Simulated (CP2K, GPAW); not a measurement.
A CP2K input for a self-consistent single point of C (P-1, 2 atoms in the cell) (DFT PBE, GPW, DZVP-MOLOPT-SR-GTH basis, GTH-PBE potentials (GTH_POTENTIALS)):

```
&GLOBAL
  PROJECT c
  RUN_TYPE ENERGY_FORCE
  PRINT_LEVEL MEDIUM
&END GLOBAL
&FORCE_EVAL
  METHOD Quickstep
  STRESS_TENSOR ANALYTICAL
  &DFT
    BASIS_SET_FILE_NAME BASIS_MOLOPT
    POTENTIAL_FILE_NAME GTH_POTENTIALS
    &QS
      METHOD GPW
      EPS_DEFAULT 1E-11
    &END QS
    &MGRID
      CUTOFF 400
      REL_CUTOFF 40
      NGRIDS 4
    &END MGRID
    &SCF
      SCF_GUESS ATOMIC
      EPS_SCF 1E-6
      MAX_SCF 100
      ADDED_MOS 4
      &DIAGONALIZATION
        ALGORITHM STANDARD
      &END DIAGONALIZATION
      &MIXING
        METHOD BROYDEN_MIXING
        ALPHA 0.2
        NBUFFER 12
        BETA 1
      &END MIXING
      &SMEAR ON
        METHOD FERMI_DIRAC
        ELECTRONIC_TEMPERATURE [K] 580.23
      &END SMEAR
    &END SCF
    &KPOINTS
      SCHEME MONKHORST-PACK 13 13 13
    &END KPOINTS
    &XC
      &XC_FUNCTIONAL PBE
      &END XC_FUNCTIONAL
    &END XC
    &PRINT
      &MO
        EIGENVALUES T
        OCCUPATION_NUMBERS T
        NDIGITS 8
        FILENAME mo
        &EACH
          QS_SCF 0
        &END EACH
        ADD_LAST NUMERIC
      &END MO
      &MULLIKEN ON
      &END MULLIKEN
    &END PRINT
  &END DFT
  &SUBSYS
    &CELL
      ABC 2.48258100 2.48258107 2.48258122
      ALPHA_BETA_GAMMA 60.00000140 59.99998956 59.99998755
      PERIODIC XYZ
    &END CELL
    &COORD
      SCALED
      C        0.50562400     0.49589000     0.49173000
      C        0.74437600     0.75411000     0.75827000
    &END COORD
    &KIND C
      BASIS_SET DZVP-MOLOPT-SR-GTH-q4
      POTENTIAL GTH-PBE-q4
    &END KIND
  &END SUBSYS
  &PRINT
    &FORCES ON
    &END FORCES
    &STRESS_TENSOR ON
    &END STRESS_TENSOR
  &END PRINT
&END FORCE_EVAL
```

Task: Translate this input to GPAW.

Result: This is the input that was run; spellings and numerical settings could be chosen otherwise.

```python
from ase import Atoms
from ase.units import GPa
from gpaw import GPAW

atoms = Atoms(['C', 'C'],
              cell=[[0.000000, 1.755450, 1.755450],
                    [1.755450, 0.000000, 1.755450],
                    [1.755450, 1.755450, 0.000000]],
              scaled_positions=[[0.505624, 0.495890, 0.491730],
                                [0.744376, 0.754110, 0.758270]],
              pbc=True)

calc = GPAW(mode={'name': 'pw', 'ecut': 950},
            xc='PBE',
            kpts=(13, 13, 13),
            occupations={'name': 'fermi-dirac', 'width': 0.05},
            nbands=-4,
            convergence={'density': 1e-05, 'energy': 1e-05, 'bands': -2},
            symmetry={'symmorphic': False, 'tolerance': 0.0005},
            maxiter=120,
            txt='-')

atoms.calc = calc

energy = atoms.get_potential_energy()
print('Energy (eV):', round(energy, 6))
forces = atoms.get_forces()
print('Forces (eV/Ang):')
print(forces.round(5))
stress = atoms.get_stress()
print('Stress (GPa, Voigt):', (stress / GPa).round(4))
```

Basis, cutoffs, solver keys and any potentials are the target program's own. This input uses DFT PBE, plane waves, GPAW PAW datasets PBE (gpaw-data 1.0.1).

The starting cell comes from a database of computed structures (which also holds hypothetical and non-ambient phases and stackings), without a prior relaxation at this level. Its lattice was rescaled by a random factor within 2.5 % of one. For this run, on top of that: atoms moved at random.
